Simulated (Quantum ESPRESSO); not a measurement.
Worked example: self-consistent single point of YbZn (Pm-3m, 2 atoms in the cell) in Quantum ESPRESSO

Computed with PBEsol, SSSP 1.1.2 efficiency (PBE) pseudopotentials (plane waves; Quantum ESPRESSO).

This input was run:

```fortran
&CONTROL
 calculation = 'scf',
 prefix = 'pwscf',
 outdir = './out',
 pseudo_dir = './',
 tprnfor = .true.,
 tstress = .true.,
/
&SYSTEM
 ibrav = 1,
 celldm(1) = 6.8252561251,
 nat = 2,
 ntyp = 2,
 ecutwfc = 50,
 ecutrho = 400,
 occupations = 'smearing',
 smearing = 'fermi-dirac',
 degauss = 0.0073499,
 input_dft = 'pbesol',
/
&ELECTRONS
 conv_thr = 1.0e-11,
 mixing_beta = 0.5,
/
ATOMIC_SPECIES
Yb   173.0540  Yb.GGA-PBE-paw-v1.0.UPF
Zn    65.3800  Zn_pbe_v1.uspp.F.UPF
ATOMIC_POSITIONS {angstrom}
Yb    0.0000000000    0.0000000000    0.0000000000
Zn    1.8058850000    1.8058850000    1.8058850000
K_POINTS {automatic}
12 12 12  0 0 0
```

The program printed (abridged):

```
     G-vector sticks info
     --------------------
     sticks:   dense  smooth     PW     G-vecs:    dense   smooth      PW
     Sum        1481     749    233                42931    15203    2601

     bravais-lattice index     =            1
     lattice parameter (alat)  =       6.8253  a.u.
     unit-cell volume          =     317.9486 (a.u.)^3
     number of atoms/cell      =            2
     number of atomic types    =            2
     number of electrons       =        44.00
     number of Kohn-Sham states=           26
     kinetic-energy cutoff     =      50.0000  Ry
     charge density cutoff     =     400.0000  Ry
     scf convergence threshold =      1.0E-11
     mixing beta               =       0.5000
     number of iterations used =            8  plain     mixing
     Exchange-correlation= PBESOL
                           (   1   4  10   8   0   0   0)

     crystal axes: (cart. coord. in units of alat)
               a(1) = (   1.000000   0.000000   0.000000 )
               a(2) = (   0.000000   1.000000   0.000000 )
               a(3) = (   0.000000   0.000000   1.000000 )

     reciprocal axes: (cart. coord. in units 2 pi/alat)
               b(1) = (  1.000000  0.000000  0.000000 )
               b(2) = (  0.000000  1.000000  0.000000 )
               b(3) = (  0.000000  0.000000  1.000000 )

     ./Yb.GGA-PBE-paw-v1.0.UPF
     Pseudo is Projector augmented-wave + core cor, Zval = 24.0
     Shape of augmentation charge: BESSEL
     Using radial grid of 1117 points,  8 beta functions with:
     Q(r) pseudized with 0 coefficients

     ./Zn_pbe_v1.uspp.F.UPF
     Pseudo is Ultrasoft, Zval = 20.0
     Using radial grid of  943 points,  6 beta functions with:
     Q(r) pseudized with  8 coefficients,  rinner =    1.100   1.100   1.100
                                                       1.100   1.100

     atomic species   valence    mass     pseudopotential
     Yb               24.00   173.05400     Yb( 1.00)
     Zn               20.00    65.38000     Zn( 1.00)

     48 Sym. Ops., with inversion, found

   Cartesian axes

     site n.     atom                  positions (alat units)
         1        Yb     tau(   1) = (   0.0000000   0.0000000   0.0000000  )
         2        Zn     tau(   2) = (   0.5000000   0.5000000   0.5000000  )

     number of k points=    84  Fermi-Dirac smearing, width (Ry)=  0.0073
                       cart. coord. in units 2pi/alat
        k(    1) = (   0.0000000   0.0000000   0.0000000), wk =   0.0011574
        k(    2) = (   0.0000000   0.0000000   0.0833333), wk =   0.0069444
        k(    3) = (   0.0000000   0.0000000   0.1666667), wk =   0.0069444
   [... 81 lines left out ...]

     Dense  grid:    42931 G-vectors     FFT dimensions: (  45,  45,  45)

     Smooth grid:    15203 G-vectors     FFT dimensions: (  32,  32,  32)

     Initial potential from superposition of free atoms

     starting charge      43.9958, renormalised to      44.0000

     Self-consistent Calculation

     iteration #  1     ecut=    50.00 Ry     beta= 0.50
     Davidson diagonalization with overlap
     ethr =  1.00E-02,  avg # of iterations =  2.2

     total energy              =   -1463.21447317 Ry
     estimated scf accuracy    <       0.48124298 Ry

     iteration #  2     ecut=    50.00 Ry     beta= 0.50
     Davidson diagonalization with overlap
     ethr =  1.09E-03,  avg # of iterations =  7.2

     total energy              =   -1460.02026419 Ry
     estimated scf accuracy    <      34.90579479 Ry

     iteration #  3     ecut=    50.00 Ry     beta= 0.50
     Davidson diagonalization with overlap
     ethr =  1.09E-03,  avg # of iterations =  4.6

     total energy              =   -1463.67255316 Ry
     estimated scf accuracy    <       0.30142091 Ry

   [... 16 blocks of this kind left out ...]

     iteration # 20     ecut=    50.00 Ry     beta= 0.50
     Davidson diagonalization with overlap
     ethr =  8.10E-11,  avg # of iterations =  2.0

     total energy              =   -1463.62278593 Ry
     estimated scf accuracy    <          1.3E-09 Ry

     iteration # 21     ecut=    50.00 Ry     beta= 0.50
     Davidson diagonalization with overlap
     ethr =  3.01E-12,  avg # of iterations =  1.5

     End of self-consistent calculation

          k = 0.0000 0.0000 0.0000 (  1863 PWs)   bands (ev):

  -113.3009 -67.4559 -67.4559 -67.4559 -39.2705 -11.4042 -11.4042 -11.4042
     5.4699   5.6334   5.6334   5.8130   5.8130   5.8130  12.1272  12.1272
    12.1272  12.1293  12.1293  12.1293  12.1734  13.5915  13.5915  17.4443
    17.4443  17.4443

          k = 0.0000 0.0000 0.0833 (  1895 PWs)   bands (ev):

  -113.3010 -67.4560 -67.4560 -67.4560 -39.2700 -11.4210 -11.4028 -11.4028
     5.5703   5.6366   5.6462   5.8105   5.8105   5.8139  12.1180  12.1263
    12.1297  12.1297  12.1323  12.1323  12.1729  13.4922  13.6253  17.0059
    17.0059  17.1012

   [... 82 blocks of this kind left out ...]

     the Fermi energy is    12.6315 ev

!    total energy              =   -1463.62278593 Ry
     estimated scf accuracy    <          7.6E-12 Ry
     smearing contrib. (-TS)   =      -0.00852997 Ry
     internal energy E=F+TS    =   -1463.61425596 Ry

     The total energy is F=E-TS. E is the sum of the following terms:
     one-electron contribution =    -747.59896635 Ry
     hartree contribution      =     358.11565552 Ry
     xc contribution           =     -79.43650043 Ry
     ewald contribution        =    -518.52425848 Ry
     one-center paw contrib.   =    -476.17018622 Ry

     convergence has been achieved in  21 iterations

     Forces acting on atoms (cartesian axes, Ry/au):

     atom    1 type  1   force =     0.00000000    0.00000000    0.00000000
     atom    2 type  2   force =     0.00000000    0.00000000    0.00000000

     Total force =     0.000000     Total SCF correction =     0.000000

          total   stress  (Ry/bohr**3)                   (kbar)     P=      -45.17
  -0.00030708   0.00000000   0.00000000          -45.17        0.00        0.00
   0.00000000  -0.00030708   0.00000000            0.00      -45.17        0.00
   0.00000000   0.00000000  -0.00030708            0.00        0.00      -45.17

   JOB DONE.
```

The run converged in 21 iterations.

The starting cell comes from a database of computed structures (which also holds hypothetical and non-ambient phases and stackings), without a prior relaxation at this level. Spin polarisation is off. With a pressure of about -5 GPa the cell is away from its equilibrium volume at this level.

Cost on one core of a shared machine: roughly 3 min.
